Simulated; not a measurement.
Take BAs (space group P6_422, No. 181; a = 3.429 Å, c = 7.403 Å; a hypothetical phase, not in the database extracts checked) as the base.

Now apply this change: a hydrostatic pressure of 10 GPa.

Levels (PAW): PBEsol (420 eV, spin-orbit coupling left out); PBEsol+SOC (420 eV, noncollinear with spin-orbit coupling).

The geometry is relaxed with PBEsol.

| Item | Result |
|---|---|
| PBEsol hole mass | 0.23 mₑ along c, 0.38 mₑ across (at Γ) |
| PBEsol lowest conduction level above the VBM at special points | M 0.13 eV; K 0.87 eV; L 1.75 eV; A 2.07 eV |
| PBEsol valence-band top at Γ | 0.00, -0.99, -1.35 eV |
| PBEsol electron mass | 0.18 mₑ along c, 0.29 mₑ across (at M) |

Problem. Predict the hole mass, lowest conduction level above the VBM at special points, valence-band top at Γ and electron mass from PBEsol+SOC.

Solution. The hole mass changes from 0.23 mₑ along c, 0.38 mₑ across (at Γ) to 0.24 mₑ along c, 0.38 mₑ across (at Γ); the lowest conduction level above the VBM at special points changes from M 0.13 eV; K 0.87 eV; L 1.75 eV; A 2.07 eV to M 0.13 eV; K 0.88 eV; L 1.75 eV; A 2.07 eV; the valence-band top at Γ (three highest Kramers pairs, from the VBM) changes from 0.00, -0.99, -1.35 eV to 0.00, -1.00, -1.29 eV; the electron mass remains 0.18 mₑ along c, 0.29 mₑ across (at M).

Single points use the geometry relaxed with PBEsol. The spin-orbit shifts are approximate. The levels and masses belong to the bands next to the band gap. Load acts through the strain it causes; cell and atoms are relaxed under it. Masses are band curvatures over ±0.01 Å⁻¹ around the edge. Stability against distortions was not tested. Competing high-pressure phases were not computed. The base started in P3_121 and relaxed to P6_422 at this level.
